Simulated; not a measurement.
A calculation on PbI₂ (R-3m, No. 166; start mp-540789) returned lattice constant a 4.540 Å, lattice parameter c 42.577 Å, equilibrium volume per atom 42.22 Å³/atom.

Question: Which level of theory produced these numbers?
A. PBEsol
B. LDA
C. PBE-D4
D. PBE-D3(BJ)

Answer: A, PBEsol

The others give: LDA 4.464 Å, 40.947 Å, 39.25 Å³/atom; PBE-D4 4.545 Å, 41.974 Å, 41.73 Å³/atom; PBE-D3(BJ) 4.553 Å, 42.081 Å, 41.98 Å³/atom.

Unless a cell is named, each level is at its own relaxed cell (LDA 39.25, PBE-D3(BJ) 41.98, PBE-D4 41.73, PBEsol 42.22 Å³/atom).

Caveats: the relaxation could not lower the start's symmetry, so the cell can be a saddle point above a distorted one (LDA, PBE-D4, PBE-D3(BJ), PBEsol). The program's density-functional and Hartree–Fock values are scalar-relativistic unless marked +SOC, with PAW data made under PBE.

A start named mp-… is a Materials Project structure, which can be a computed phase never made.
